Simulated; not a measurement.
# Rock-salt CsH: properties by level of theory

Reference values: formation enthalpy -0.281 eV/atom (measured, 298 K, copied from a table, unchecked, not corrected to a static lattice; as tabulated in the CRC Handbook).

```csv
level (code),lattice parameter a (Å),formation enthalpy (eV/atom)
LDA,[?],-0.290
PBE,[?],-0.160
PBE-D4,6.263,-0.293
r²SCAN,6.383,-0.260
r²SCAN-D4,[?],[?]
```

Question: Some entries are withheld; supply them.

Answer: 
- LDA, lattice parameter a (Å): 6.097
- PBE, lattice parameter a (Å): 6.434
- r²SCAN-D4, lattice parameter a (Å): 6.305
- r²SCAN-D4, formation enthalpy (eV/atom): -0.316

The program's density-functional and Hartree–Fock values are scalar-relativistic unless marked +SOC, with PAW data made under PBE.
